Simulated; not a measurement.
## A computed series for KI: pressure series

Base system: KI in the rock salt structure (space group Fm-3m, No. 225; a = 7.0915 Å).

Cell and atoms are relaxed at each pressure.

Method: r2SCAN/PAW, scalar-relativistic without spin-orbit coupling.

Computed cases, in order: pressure −1 GPa; 0 GPa (base); pressure 3 GPa; pressure 7 GPa; pressure 15 GPa; pressure 30 GPa; pressure 50 GPa; pressure 75 GPa; pressure 100 GPa.

Task: Between which two neighbouring cases does the gap turn between direct and indirect?

Result: Between pressure 3 GPa (5.05 eV, direct at Γ) and pressure 7 GPa (4.75 eV, indirect, Γ → X). The whole series: pressure −1 GPa: 4.34 eV, direct at Γ; 0 GPa (base): 4.58 eV, direct at Γ; pressure 3 GPa: 5.05 eV, direct at Γ; pressure 7 GPa: 4.75 eV, indirect, Γ → X; pressure 15 GPa: 4.23 eV, indirect, Γ → X; pressure 30 GPa: 3.47 eV, indirect, Γ → X; pressure 50 GPa: 2.67 eV, indirect, Γ → X; pressure 75 GPa: 1.82 eV, indirect, Γ → X; pressure 100 GPa: 1.08 eV, indirect, Γ → X.

With I present, leaving out spin-orbit coupling can change the band edges. Load acts through the strain it causes; cell and atoms are relaxed under it. Whether these cells are dynamically stable was not tested. All cells were held in the rock salt structure. Real KI goes over to the CsCl structure under modest pressure, so the rock salt cells from 3 GPa up, and the turn found there, are hypothetical.
